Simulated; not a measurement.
# PBE against PBEsol: hypothetical Pm-3n Ge, biaxial strain −0.16 %, plane normal [001], relaxed out of plane

The reference is Ge (space group Pm-3n, No. 223; a = 5.4170 Å; a hypothetical phase, not in the database extracts checked). Axes: x, y, z lie along the cube axes.

(Cell as relaxed with PBE.)

Levels (PAW): PBE (420 eV, without spin-orbit coupling); PBEsol (420 eV, no spin-orbit coupling).

Each level relaxes its own structure.

```csv
base,PBE,PBEsol
volume per atom,19.87 Å³,18.85 Å³
lattice parameter a,5.417 Å,5.323 Å
band gap,zero,zero
```

Modification: compressive biaxial strain of 0.16 % in the plane normal to [001], as in epitaxy on a mismatched substrate; the out-of-plane cell vector and the atoms relax.

```json
[
 {"quantity": "energy relative to the base (free energy F)", "PBE": "0.0 meV/atom", "PBEsol": "…"},
 {"quantity": "shortest interatomic distance", "PBE": "2.703 Å", "PBEsol": "…"},
 {"quantity": "pressure (mean of the normal stresses, compression positive)", "PBE": "0.0 GPa", "PBEsol": "…"}
]
```

**Question.** Predict the PBEsol column.

**Answer.** 
- energy relative to the base (free energy F), PBEsol: 0.0 meV/atom
- shortest interatomic distance, PBEsol: 2.656 Å
- pressure (mean of the normal stresses, compression positive), PBEsol: 0.0 GPa

PBE's shortest interatomic distance lies 0.047 Å above PBEsol's (1.8 %); the two agree on the energy relative to the base and pressure. Neither level is exact; PBEsol is the comparison here, not a measurement.

Without a gap, meshes like the base's 9×9×9 leave anisotropic stresses uncertain by several tenths of a GPa, and small strain energies with them. Whether these cells are dynamically stable was not tested.
